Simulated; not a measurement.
```xyz
20
Lattice="3.5947 0.0000 0.0000 -1.7973 3.1131 0.0000 0.0000 0.0000 29.3797" Properties=species:S:1:pos:R:3 pbc="T T T"
Sn     0.0000     0.0000    -0.0005
C      0.0000     0.0000     2.2074
Sn     0.0000     4.1508     2.9376
C      0.0000     4.1508     5.1416
Sn     0.0000     2.0754     5.8746
C      0.0000     2.0754     8.0793
Sn     0.0000     0.0000     8.8121
C      0.0000     0.0000    11.0153
Sn     0.0000     4.1508    11.7508
C      0.0000     4.1508    13.9587
Sn     0.0000     0.0000    14.6887
C      0.0000     0.0000    16.8913
Sn     0.0000     2.0754    17.6267
C      0.0000     2.0754    19.8330
Sn     0.0000     0.0000    20.5662
C      0.0000     0.0000    22.7732
Sn     0.0000     2.0754    23.5038
C      0.0000     2.0754    25.7077
Sn     0.0000     4.1508    26.4406
C      0.0000     4.1508    28.6436
```

Method: PBE (plane waves to 420 eV, PAW). No spin–orbit coupling. Its k-point mesh 9×9×2, Fermi–Dirac width 0.01 eV.

Task: Which polytype is this, and how does it compare with the cubic form?

Result: SnC 10H (hccchchhcc), stacking ACBACABABC, hexagonality 40 %, space group P3m1 (a stacking that need not occur in nature); -1.2 meV/atom against 3C, layer spacing over a = 0.8173 (ideal 0.8165).
